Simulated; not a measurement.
Terminations of the (111) surface of germanium, measured from the surface 'H on every dangling bond'. Atoms come from or go to: Br: ½ Br2(g), C: graphite, Cl: ½ Cl2(g), Ge: germanium, H: ½ H2(g), P: black phosphorus, Si: silicon, Sn: beta tin. ΔE is the energy of forming the row's surface from that one (negative: more stable at these reservoirs); the vacuum level's shift is aligned on the shared bottom. No zero-point or thermal terms. These are constructed structures in small cells; real faces may alloy, dewet or reconstruct in larger ones, and not all known structures of the face are among them. Slabs of about 15 Å with all that they carry, Fermi-Dirac smearing of 0.025 eV. Bottom of the slabs: built like the top, H on every dangling bond, free. Relaxed from the named starts with such symmetry as they have, on meshes of like density; energies extrapolated to zero smearing; no spin-orbit coupling, no U. Spin-polarised runs, if any, are marked in brackets, and their order is one that fits the cell; the others ran without spin. A dash marks a value that is undefined for that row (no clear gap, or no work function of a gapped slab) or was not read reliably on its mesh.

Level of theory: PBE (plane waves to 420 eV, PAW).

```
surface                                                                                      atoms added per 1x1  ΔE per 1x1 (eV)  shift of the vacuum level (eV)  work function (eV)
-------------------------------------------------------------------------------------  -------------------------  ---------------  ------------------------------  ------------------
Si on all surface atoms, H on every dangling bond                                                   -1 Ge, +1 Si            -0.06                           -0.08                   –
P on one of 1 atoms of the third shell, no caps                                                -1 Ge, -1 H, +1 P              ___                            0.99                5.19
Sn on one of 1 atoms of the third shell, H on every dangling bond                                   -1 Ge, +1 Sn             0.29                           -0.07                   –
P on one of 1 atoms under the surface, no caps                                                 -1 Ge, -1 H, +1 P             0.15                            0.19                   –
Si on all surface atoms, no caps [spin, 0.7 μB a cell]                                        -1 Ge, -1 H, +1 Si             1.01                            0.13                4.46
Si on all atoms bonded under the surface atoms, Cl on every dangling bond              +1 Cl, -1 Ge, -1 H, +1 Si              ___                            1.71                   –
C on one of 1 atoms under the surface, H on every dangling bond (1 C–Ge bonds formed)                +1 C, -1 Ge             3.15                            0.55                   –
Si on the surface atoms and those under them, no caps [spin, 0.7 μB a cell]                   -2 Ge, -1 H, +2 Si              ___                            0.08                4.41
no caps [spin, 0.7 μB a cell]                                                                               -1 H             0.72                            0.07                4.41
Br on every dangling bond                                                                            +1 Br, -1 H              ___                            1.22                   –
Si on the surface atoms and those under them, Cl on every dangling bond                +1 Cl, -2 Ge, -1 H, +2 Si            -1.54                            1.04                   –
Si on all surface atoms, Cl on every dangling bond                                     +1 Cl, -1 Ge, -1 H, +1 Si            -1.63                            0.99                   –
```

Task: Complete the blanks.

Result: 
- P on one of 1 atoms of the third shell, no caps, ΔE per 1x1 (eV): 0.85
- Si on all atoms bonded under the surface atoms, Cl on every dangling bond, ΔE per 1x1 (eV): -1.29
- Si on the surface atoms and those under them, no caps [spin, 0.7 μB a cell], ΔE per 1x1 (eV): 1.06
- Br on every dangling bond, ΔE per 1x1 (eV): -1.10
